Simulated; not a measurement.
Take InP in the zinc blende structure (space group F-43m, No. 216; a = 5.9598 Å) as the base. Axes: x, y, z lie along the cube axes.

Calculations: PBE (PAW, no spin-orbit coupling), earlier PAW set.

For the base:

Band gap: 0.44 eV
Valence-band top at Γ: 0.00, 0.00, 0.00 eV

One thing is altered: a free-standing slab of 5 layers (10 atoms, 2 a layer) is cut normal to [110], with 15 Å of vacuum and the in-plane cell held at bulk.

### Question
What happens to the gap character?

### Answer
The gap character amounts to direct at Γ.

### Question
What does the calculation give for the band gap after the change?

### Answer
The band gap increases by 0.61 eV, from 0.44 eV to 1.05 eV.

### Question
How does this affect the valence-band top at Γ?

### Answer
The valence-band top at Γ (three highest levels, from the VBM) goes from 0.00, 0.00, 0.00 eV to 0.00, -0.26, -0.33 eV.

### Question
What happens to the excess energy per area of both faces?

### Answer
The excess energy per area of both faces (slab less bulk energy over the cell's area: twice a surface energy) amounts to 1.18 J/m².

Slab and bulk use different k-meshes, which limits the precision of the excess energy. Whether these cells are dynamically stable was not tested. k-point labels follow each cell's own Brillouin zone.
